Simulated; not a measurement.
# Sn, response to strain

The parent structure is Sn in the diamond structure (space group Fd-3m, No. 227; a = 6.540 Å; relaxed with 0.1 eV smearing). Axes: x, y, z lie along the cube axes.

Strains are applied to the cell and any free atomic positions relax; under biaxial strain the out-of-plane vector relaxes too.

All numbers come from PBEsol, no SOC.

Candidates:
(a) biaxial strain −0.83 %, plane normal [111], relaxed out of plane
(b) biaxial strain −2.08 %, plane normal [111], relaxed out of plane
(c) biaxial strain +2.50 %, plane normal [111], relaxed out of plane

Notes on the quantities. in-plane stress: mean in-plane stress (compression positive).

**Question.** Order them by in-plane stress, lowest first.

**Answer.** (c) biaxial strain +2.50 %, plane normal [111], relaxed out of plane (-1.9 GPa), (a) biaxial strain −0.83 %, plane normal [111], relaxed out of plane (+0.8 GPa), (b) biaxial strain −2.08 %, plane normal [111], relaxed out of plane (+2.0 GPa)

Stability against distortions was not tested.
